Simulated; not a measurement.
# MgB2: response to strain

Start from MgB2 (space group P6/mmm, No. 191; a = 3.0753 Å, c = 3.5248 Å; relaxed with 0.1 eV smearing). Axes: x lies along a and z along c of the hexagonal cell.

Strains are applied to the cell and any free atomic positions relax.

Method: PBE, PAW, cutoff 420 eV, without spin-orbit coupling.

Notes on the quantities. energy relative to the base: free energy F; pressure: mean of the normal stresses, compression positive.

| case | volume per atom | energy relative to the base | pressure |
|---|---|---|---|
| base | 9.62 Å³ | 0 meV/atom | 0.0 GPa |
| uniaxial strain ε_zz = −3.00 % | 9.33 Å³ | +7.4 meV/atom | 3.6 GPa |
| uniaxial strain ε_zz = −2.00 % | 9.43 Å³ | +3.2 meV/atom | … |
| uniaxial strain ε_zz = −1.00 % | 9.53 Å³ | +0.8 meV/atom | 1.1 GPa |
| uniaxial strain ε_zz = −0.50 % | 9.58 Å³ | +0.2 meV/atom | 0.6 GPa |
| uniaxial strain ε_zz = +0.50 % | 9.67 Å³ | +0.2 meV/atom | -0.5 GPa |
| uniaxial strain ε_zz = +1.50 % | 9.77 Å³ | … | -1.6 GPa |
| uniaxial strain ε_zz = +2.00 % | 9.82 Å³ | +3.1 meV/atom | -2.1 GPa |
| uniaxial strain ε_zz = +2.50 % | 9.86 Å³ | … | -2.6 GPa |
| uniaxial strain ε_zz = +3.00 % | 9.91 Å³ | +7.0 meV/atom | … |

**Question.** What belongs in the blanks?

**Answer.** 
- uniaxial strain ε_zz = −2.00 %, pressure: 2.4 GPa
- uniaxial strain ε_zz = +1.50 %, energy relative to the base: +1.8 meV/atom
- uniaxial strain ε_zz = +2.50 %, energy relative to the base: +4.9 meV/atom
- uniaxial strain ε_zz = +3.00 %, pressure: -3.0 GPa

Stability against distortions was not tested. All final runs are without spin polarisation.
